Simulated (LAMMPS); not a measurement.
An MD run on a symmetric tilt boundary about [1-10] in Au (fcc), boundary plane (332).

Computed with classical MD, pair style eam, the elements' _u3.eam files (universal-3 set of Foiles, Baskes and Daw) (LAMMPS).

Σ11, energy 0.48 J/m² at 0 K; heated in steps, 60 ps sampled at each, free outer surfaces; steps at which the grains lost their order are left out.

```json
[
 {"T (K)": "668", "disordered width (Å)": "0.0", "disordered share in the grains": "0.00"},
 {"T (K)": "936", "disordered width (Å)": "(withheld)", "disordered share in the grains": "0.01"},
 {"T (K)": "1070", "disordered width (Å)": "(withheld)", "disordered share in the grains": "0.02"}
]
```

**Question.** Complete the blanks.

**Answer.** 
- 1070, disordered width (Å): 0.8
- 936, disordered width (Å): 0.3
